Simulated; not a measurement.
# A computed series for SrTe: response to strain

The reference is SrTe in the rock salt structure (space group Fm-3m, No. 225).

```yaml
crystal:
  lattice:
    - [0.00000, 3.35951, 3.35951]
    - [3.35951, 0.00000, 3.35951]
    - [3.35951, 3.35951, 0.00000]
  atoms:
    - { symbol: Sr, position: [0.00000, 0.00000, 0.00000] }
    - { symbol: Te, position: [0.50000, 0.50000, 0.50000] }
```

Cartesian axes are those of the cell as printed.

Strains are applied to the cell and any free atomic positions relax; under biaxial strain the out-of-plane vector relaxes too.

Method: PBE, spin-orbit coupling left out.

Candidates:
(a) biaxial strain −2.00 %, plane normal [001], relaxed out of plane
(b) biaxial strain +2.00 %, plane normal [001], relaxed out of plane
(c) biaxial strain +1.50 %, plane normal [001], relaxed out of plane
(d) biaxial strain +2.50 %, plane normal [001], relaxed out of plane
(e) biaxial strain −1.00 %, plane normal [001], relaxed out of plane

Notes on the quantities. energy relative to the base: free energy F.

Q: Order them by energy relative to the base, highest first.

A: (d) biaxial strain +2.50 %, plane normal [001], relaxed out of plane (+11 meV/atom), (a) biaxial strain −2.00 %, plane normal [001], relaxed out of plane (+8.4 meV/atom), (b) biaxial strain +2.00 %, plane normal [001], relaxed out of plane (+7.3 meV/atom), (c) biaxial strain +1.50 %, plane normal [001], relaxed out of plane (+4.2 meV/atom), (e) biaxial strain −1.00 %, plane normal [001], relaxed out of plane (+2.0 meV/atom)

Stability against distortions was not tested.
